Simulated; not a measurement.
# A computed series for C: response to strain

Base system: C in the diamond structure (space group Fd-3m, No. 227; a = 3.572 Å). Axes: x, y, z lie along the cube axes.

Strains are applied to the cell and any free atomic positions relax; under biaxial strain the out-of-plane vector relaxes too; under stress the whole cell relaxes.

Levels (PAW): PBE (420 eV, without spin-orbit coupling); PBEsol (420 eV, no SOC).

The base cell above is that of PBE; each level relaxes its own structures.

Notes on the quantities. energy relative to the base: free energy F.

| case | energy relative to the base, PBE | energy relative to the base, PBEsol |
|---|---|---|
| biaxial strain −1.20 %, plane normal [001], relaxed out of plane | +6.0 meV/atom | +6.1 meV/atom |
| biaxial strain −1.12 %, plane normal [110], relaxed out of plane | +5.5 meV/atom | ? |
| biaxial strain −4.85 %, plane normal [111], relaxed out of plane | +116 meV/atom | +118 meV/atom |
| isotropic strain +0.23 % | +0.4 meV/atom | +0.4 meV/atom |
| isotropic strain +0.33 % | +0.7 meV/atom | ? |
| uniaxial strain ε_yy = +5.58 % | +55 meV/atom | ? |
| strain tensor (xx, yy, zz, yz, xz, xy) = (+1.30, −0.58, +1.39, −0.64, −0.64, +0.30) % | +11 meV/atom | +11 meV/atom |
| uniaxial stress, 8 GPa tension along x | +1.1 meV/atom | ? |
| uniaxial stress, 8 GPa compression along x | +1.1 meV/atom | ? |
| strain tensor (xx, yy, zz, yz, xz, xy) = (−1.72, +0.06, +0.36, −0.31, +1.67, −0.98) % | +21 meV/atom | +22 meV/atom |
| strain tensor (xx, yy, zz, yz, xz, xy) = (+1.41, −1.82, −0.11, −0.09, +0.87, −0.05) % | +12 meV/atom | ? |
| tensor shear ε_xy = +1.01 % | +4.0 meV/atom | +4.1 meV/atom |

Q: What belongs in the blanks?

A: 
- biaxial strain −1.12 %, plane normal [110], relaxed out of plane, energy relative to the base, PBEsol: +5.6 meV/atom
- isotropic strain +0.33 %, energy relative to the base, PBEsol: +0.8 meV/atom
- uniaxial strain ε_yy = +5.58 %, energy relative to the base, PBEsol: +56 meV/atom
- uniaxial stress, 8 GPa tension along x, energy relative to the base, PBEsol: +1.1 meV/atom
- uniaxial stress, 8 GPa compression along x, energy relative to the base, PBEsol: +1.1 meV/atom
- strain tensor (xx, yy, zz, yz, xz, xy) = (+1.41, −1.82, −0.11, −0.09, +0.87, −0.05) %, energy relative to the base, PBEsol: +12 meV/atom

The two levels differ by at most about 2.0 meV/atom. They put the cases in the same order.

Beyond what the load breaks, stability against distortions was not tested.
